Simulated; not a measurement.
The reference is Mg2Ge in the anti-fluorite structure (space group Fm-3m, No. 225; a = 6.4212 Å).

Perturbation: cell and atoms relaxed at a pressure of 5 GPa.

Levels (PAW): PBE (420 eV, spin-orbit coupling left out); HSE06+SOC (420 eV, with spin-orbit coupling).

The geometry is relaxed with PBE.

| Quantity | Result |
|---|---|
| PBE lowest conduction level above the VBM at special points | X 0.09 eV; K 0.76 eV; U 0.76 eV; Γ 1.43 eV |
| PBE valence-band top at Γ | 0.00, 0.00, 0.00 eV |

With HSE06+SOC at the same geometry, the lowest conduction level above the VBM at special points changes from X 0.09 eV; K 0.76 eV; U 0.76 eV; Γ 1.43 eV to X 0.40 eV; K 1.14 eV; U 1.14 eV; Γ 2.06 eV; the valence-band top at Γ (three highest Kramers pairs, from the VBM) goes from 0.00, 0.00, 0.00 eV to 0.00, 0.00, -0.22 eV. The threefold valence maximum splits by Δso ≈ 0.22 eV.

Single points use the geometry relaxed with PBE. The hybrid gap comes from the SCF mesh plus the semilocal run's edge points and a few special points and is an upper bound. The spin-orbit shifts are approximate. The levels and masses belong to the bands next to the band gap. Load acts through the strain it causes; cell and atoms are relaxed under it. No phonon test of stability was made. No other phases were tried under pressure.
